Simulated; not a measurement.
# Short convergence ladders for the (110) slab of InP (cut from a parent of space group no. 216; 8 atoms in the cell)

```xyz
8
Lattice="5.8524 0.0000 0.0000 0.0000 4.1383 0.0000 0.0000 0.0000 20.2074" Properties=species:S:1:pos:R:3 pbc="T T T"
In     0.0000     1.0346     9.0691
In     2.9262     3.1037     7.0000
In     0.0000     1.0346    13.2074
In     2.9262     3.1037    11.1383
P      1.4631     1.0346     7.0000
P      4.3893     3.1037     9.0691
P      1.4631     1.0346    11.1383
P      4.3893     3.1037    13.2074
```

Base method: LDA (PW92), default PAW files made with PBE (plane waves).

Base settings: basis.ecutwfc = 420 eV; kpoints.mp_grid.grid = 3 5 1; hamiltonian.xc = lda; hamiltonian.pseudopotentials = {kind: paw} (the program's default PAW files); scf.occupations.method = fermi_dirac; scf.occupations.width = 0.02 eV.

The count of work is k-points × plane waves × bands × iterations; it is no time. Core times come from one kind of shared machine, to one figure; runs under 30 s give none.

**The vacuum**

The mesh stays at the base's, so the ladder's end is converged at best in this setting alone.

Only quantities that move along the ladder and can be compared are tabulated.

```tsv
vacuum between outermost atoms (Å)	free energy less the last step's (meV/atom)	largest difference of a force vector from the last step's (eV/Å)	gap on the mesh (eV)	count of work / last
3.0	-132.88	1.621	0.183	0.26
4.0	-18.89	0.375	0.292	0.28
5.0	-1.39	0.081	0.402	0.31
6.0	-0.11	0.023	0.478	0.34
7.0	-0.06	0.006	0.518	0.37
8.0	-0.03	0.001	0.534	0.39
10.0	0.03	0.001	0.543	0.45
12.0	0.03	0.001	0.544	0.50
14.0	0.04	0.001	0.544	0.56
17.0	0.03	0.001	0.544	0.64
20.0	0.04	0.001	0.544	0.72
25.0	0.04	0.001	0.544	0.86
30.0	0.00	0.000	0.544	1.0
```

Smallest vacuum between outermost atoms (Å) that holds the gap on the mesh within 0.05 eV of the last step, with all finer ones: 7.0, at 0.37 of the last step's count of work; the step before is off by 0.066 eV.

Smallest vacuum between outermost atoms (Å) that holds the forces within 0.02 eV/Å of the last step, with all finer ones: 7.0, at 0.37 of the last step's count of work; the step before is off by 0.023 eV/Å.

Smallest vacuum between outermost atoms (Å) that holds the free energy within 0.5 meV/atom of the last step, with all finer ones: 6.0, at 0.34 of the last step's count of work; the step before is off by 1.4 meV/atom.

**The plane-wave cutoff**

The mesh stays at the base's, so the ladder's end is converged at best in this setting alone.

Only quantities that move along the ladder and can be compared are tabulated.

```tsv
basis.ecutwfc	free energy less the last step's (meV/atom)	largest difference of a force vector from the last step's (eV/Å)	gap on the mesh (eV)	count of work / last
210 eV	2953.75	0.074	0.568	0.14
250 eV	569.71	0.009	0.556	0.16
295 eV	77.88	0.004	0.548	0.21
355 eV	5.81	0.003	0.545	0.27
420 eV	1.28	0.001	0.544	0.35
505 eV	0.55	0.000	0.544	0.47
630 eV	0.09	0.000	0.544	0.65
840 eV	0.00	0.000	0.544	1.0
```

Coarsest basis.ecutwfc that holds the free energy within 5 meV/atom of the last step, with all finer ones: 420 eV, at 0.35 of the last step's count of work; the step before is off by 5.8 meV/atom.

Coarsest basis.ecutwfc that holds the gap on the mesh within 0.01 eV of the last step, with all finer ones: 295 eV, at 0.21 of the last step's count of work; the step before is off by 0.012 eV.

Coarsest basis.ecutwfc that holds the forces within 0.02 eV/Å of the last step, with all finer ones: 250 eV, at 0.16 of the last step's count of work; the step before is off by 0.074 eV/Å.

**The depth of the relaxed slab**

On the (110) slab of InP (cut from a parent of space group no. 216; 4 atoms in the cell), and deeper slabs.

In this ladder: relax = atoms; relax.f_tol = 0.02 eV/Å.

Surface energy = (E_slab − N e_bulk)/2A, with e_bulk from the bulk crystal on its finest mesh (220 k-points); errors per atom of slab and bulk, whose meshes differ, grow with N.

The mesh stays at the base's, so the ladder's end is converged at best in this setting alone.

Only quantities that move along the ladder and can be compared are tabulated.

| atoms | surface energy (J/m²) | gap on the mesh (eV) | relaxation steps | core time / last (rough) |
|---|---|---|---|---|
| 4 | 0.661 | 1.676 | 6 | 0.1 |
| 12 | 0.800 | 1.037 | 6 | 0.5 |
| 16 | 0.806 | 0.934 | 6 | 0.8 |
| 20 | 0.811 | 0.867 | 5 | 1 |

Smallest size that holds the surface energy within 0.1 J/m² of the last step, with all finer ones: 12; the step before is off by 0.15 J/m².

Smallest size that holds the gap on the mesh within 0.1 eV: not settled: the last two steps still differ by 0.067 eV, over half the tolerance, so the ladder does not show it.

On the base run: the starting cell has typed, rounded lattice constants, without a prior relaxation at this level. The slab is cut from that crystal, and its faces are unrelaxed. Its lattice was rescaled by up to half a per cent. Spin polarisation is off, though cut faces can carry moments; a gap of a slab can lie between surface states. In the base run, forces exceed 1 eV/Å.

Left out of this page: 1 run of the series outside the window shown, repeating another row's setting, or not comparable.

Keys are those of the program.
